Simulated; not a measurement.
```
CELL_PARAMETERS angstrom
      3.21814     0.00000     0.00000
     -1.60907     2.78699     0.00000
      0.00000     0.00000    39.81848
ATOMIC_POSITIONS crystal
  Al 0.33333 0.66667 0.99899
  N  0.33333 0.66667 0.04719
  Al 0.66667 0.33333 0.06105
  N  0.66667 0.33333 0.10920
  Al 0.33333 0.66667 0.12305
  N  0.33333 0.66667 0.17121
  Al 0.66667 0.33333 0.18507
  N  0.66667 0.33333 0.23323
  Al 0.33333 0.66667 0.24708
  N  0.33333 0.66667 0.29524
  Al 0.66667 0.33333 0.30910
  N  0.66667 0.33333 0.35726
  Al 0.33333 0.66667 0.37111
  N  0.33333 0.66667 0.41927
  Al 0.66667 0.33333 0.43313
  N  0.66667 0.33333 0.48129
  Al 0.33333 0.66667 0.49514
  N  0.33333 0.66667 0.54330
  Al 0.66667 0.33333 0.55716
  N  0.66667 0.33333 0.60532
  Al 0.33333 0.66667 0.61918
  N  0.33333 0.66667 0.66734
  Al 0.66667 0.33333 0.68119
  N  0.66667 0.33333 0.72935
  Al 0.33333 0.66667 0.74321
  N  0.33333 0.66667 0.79137
  Al 0.66667 0.33333 0.80517
  N  0.66667 0.33333 0.85345
  Ga 0.33333 0.66667 0.86928
  N  0.33333 0.66667 0.91940
  Ga 0.66667 0.33333 0.93507
  N  0.66667 0.33333 0.98532
```

These are PBE (plane waves to 420 eV, PAW) values and carry that method's errors. Spin–orbit coupling is left out; PBE gaps are too small against experiment. Its k-point mesh 9×9×1, Fermi–Dirac width 0.01 eV.

### Question
This cell holds two materials in layers. Name them, and give its gap.

### Answer
A (0001) superlattice of 14 layers of AlN and 2 of GaN (both in the wurtzite type), in-plane lattice that of GaN; the cell holds Al14N16Ga2.
```
Quantity                                                                               Result
----------------------------------------------------------------------  ---------------------
strain of bulk AlN held on this lattice, in plane and along the normal  +2.81 %, then -1.69 %
PBE gap of the superlattice over the mesh and listed points off it                    2.78 eV
```
